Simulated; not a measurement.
**Au: response to strain**

The reference is Au in the fcc (Cu type) structure (space group Fm-3m, No. 225; a = 4.083 Å; relaxed with 0.1 eV smearing). Axes: x, y, z lie along the cube axes.

Strains are applied to the cell and any free atomic positions relax; under biaxial strain the out-of-plane vector relaxes too; under stress the whole cell relaxes.

Level of theory: PBEsol, PAW, cutoff 420 eV, spin-orbit coupling left out, earlier PAW set.

Notes on the quantities. energy relative to the base: free energy F; pressure: mean of the normal stresses, compression positive.

```json
[
 {"case": "base", "energy relative to the base": "0 meV/atom", "pressure": "0.0 GPa", "shortest interatomic distance": "2.887 Å"},
 {"case": "biaxial strain +0.31 %, plane normal [111], relaxed out of plane", "energy relative to the base": "+0.2 meV/atom", "pressure": "[?]", "shortest interatomic distance": "2.882 Å"},
 {"case": "uniaxial strain ε_xx = −0.57 %", "energy relative to the base": "+0.3 meV/atom", "pressure": "1.0 GPa", "shortest interatomic distance": "[?]"},
 {"case": "uniaxial strain ε_zz = +0.55 %", "energy relative to the base": "+0.3 meV/atom", "pressure": "-0.9 GPa", "shortest interatomic distance": "2.887 Å"},
 {"case": "tensor shear ε_xz = −0.94 %", "energy relative to the base": "+0.7 meV/atom", "pressure": "0.1 GPa", "shortest interatomic distance": "2.860 Å"},
 {"case": "uniaxial stress, 8 GPa tension along z", "energy relative to the base": "+43 meV/atom", "pressure": "–", "shortest interatomic distance": "2.765 Å"}
]
```

Question: Complete the table.

Answer: 
- biaxial strain +0.31 %, plane normal [111], relaxed out of plane, pressure: -0.4 GPa
- uniaxial strain ε_xx = −0.57 %, shortest interatomic distance: 2.879 Å

Stability under load was not tested beyond the relaxation.
